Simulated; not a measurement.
# (AlN)8/(TiN)4 rock salt (001) superlattice on AlN (AlN held in this type, which need not be the stable form)

A (001) superlattice of 8 layers of AlN and 4 of TiN (both in the rock salt type), in-plane lattice that of AlN; the cell holds Al8N12Ti4 (AlN held in this type, which need not be the stable form). TiN is a metal, and barriers are from its Fermi level to the edges of the other layer.

Computed with PBE (plane waves to 420 eV, PAW). Spin–orbit coupling is left out; the runs are not spin-polarised. Its k-point mesh 13×13×2, Fermi–Dirac width 0.05 eV.

- period: 25.11 Å
- in-plane lattice vector: 2.878 Å
- strain of bulk TiN held on this lattice, in plane and along the normal: -4.15 %, then +1.80 %
- hole barrier (PBE): 1.63 eV
- electron barrier (PBE): 2.81 eV

```xyz
24
Lattice="2.8783 0.0000 0.0000 0.0000 2.8783 0.0000 0.0000 0.0000 25.1075" Properties=species:S:1:pos:R:3 pbc="T T T"
Al     0.0000     0.0000     0.0136
N      1.4392     1.4392     0.0192
Al     1.4392     1.4392     2.0557
N      0.0000     0.0000     2.0556
Al     0.0000     0.0000     4.0911
N      1.4392     1.4392     4.0913
Al     1.4392     1.4392     6.1264
N      0.0000     0.0000     6.1264
Al     0.0000     0.0000     8.1615
N      1.4392     1.4392     8.1616
Al     1.4392     1.4392    10.1968
N      0.0000     0.0000    10.1967
Al     0.0000     0.0000    12.2322
N      1.4392     1.4392    12.2324
Al     1.4392     1.4392    14.2743
N      0.0000     0.0000    14.2688
Ti     0.0000     0.0000    16.4983
N      1.4392     1.4392    16.3592
Ti     1.4392     1.4392    18.5671
N      0.0000     0.0000    18.6404
Ti     0.0000     0.0000    20.8283
N      1.4392     1.4392    20.7550
Ti     1.4392     1.4392    22.8971
N      0.0000     0.0000    23.0362
```
